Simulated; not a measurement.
The parent structure is PbS (space group Cmcm, No. 63; a = 4.129 Å, b = 11.736 Å, c = 4.260 Å; a cell from a computed database, its experimental status unchecked; a layered crystal).

Computed with r2SCAN+rVV10, spin-orbit coupling left out, earlier PAW set.

Base values:

```
Item                             Result
-----------------------------  --------
Band gap                        1.34 eV
Shortest interatomic distance  268.3 pm
```

One thing is altered: a free-standing slab of 2 layers (8 atoms, 4 a layer) is cut normal to the stacking axis, with 15 Å of vacuum and the in-plane cell relaxed.

What happens to the excess energy per area of both faces?

The excess energy per area of both faces (slab less bulk energy over the cell's area: twice a surface energy) amounts to 0.48 J/m².

How does this affect the gap character?

The gap character is indirect, k = (0, 3/8, 0) in the run's primitive reciprocal basis → Γ.

What does the calculation give for the band gap after the change?

The band gap grows by 0.46 eV to 1.80 eV.

Estimate the effect on the thickness between the outermost nuclei.

The thickness between the outermost nuclei is 8.74 Å.

What does the calculation give for the shortest interatomic distance after the change?

The shortest interatomic distance drops by 1.5 pm, from 268.3 pm to 266.8 pm.

Slab and bulk use different k-meshes, which limits the precision of the excess energy. Spin-orbit coupling, missing from the scalar runs, can matter with Pb. Stability against distortions was not tested. This is not the structure that PbS has at room temperature and ambient pressure. k-point labels follow each cell's own Brillouin zone.
